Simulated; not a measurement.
A structure of (Si)3/(Ge)3 zinc blende (110) superlattice on Ge (the substrate's cell is 0.3 % off cubic on its mesh, so the two in-plane strains differ) off equilibrium:

```xyz
12
Lattice="4.0776 0.0000 0.0000 0.0000 5.7506 0.0000 0.0000 0.0000 11.7094" Properties=species:S:1:pos:R:3 pbc="T T T"
Si     0.0000     0.0000     0.0000
Si     2.0388     1.4377     0.0000
Si     2.0388     2.8753     1.8643
Si     0.0000     4.3130     1.8643
Si     0.0000     0.0000     3.7286
Si     2.0388     1.4377     3.7286
Ge     2.0388     2.8753     5.6802
Ge     0.0000     4.3130     5.6802
Ge     0.0000     0.0000     7.7190
Ge     2.0388     1.4377     7.7190
Ge     2.0388     2.8753     9.7579
Ge     0.0000     4.3130     9.7579
```

Method: PBE (plane waves to 420 eV, PAW). No spin–orbit coupling. Its k-point mesh 8×6×3, Fermi–Dirac width 0.01 eV.

Task: What forces act on the atoms (eV/Å, in the order given), and what is the pressure?

Result: 
```
atom     Fx      Fy      Fz
----  -----  ------  ------
Si1   0.000   0.710  -0.100
Si2   0.000  -0.710  -0.100
Si3   0.000   0.685   0.000
Si4   0.000  -0.685   0.000
Si5   0.000   0.710   0.100
Si6   0.000  -0.710   0.100
Ge7   0.000  -0.136   0.085
Ge8   0.000   0.136   0.085
Ge9   0.000  -0.109   0.000
Ge10  0.000   0.109   0.000
Ge11  0.000  -0.136  -0.085
Ge12  0.000   0.136  -0.085
```

Pressure: -2.36 GPa.
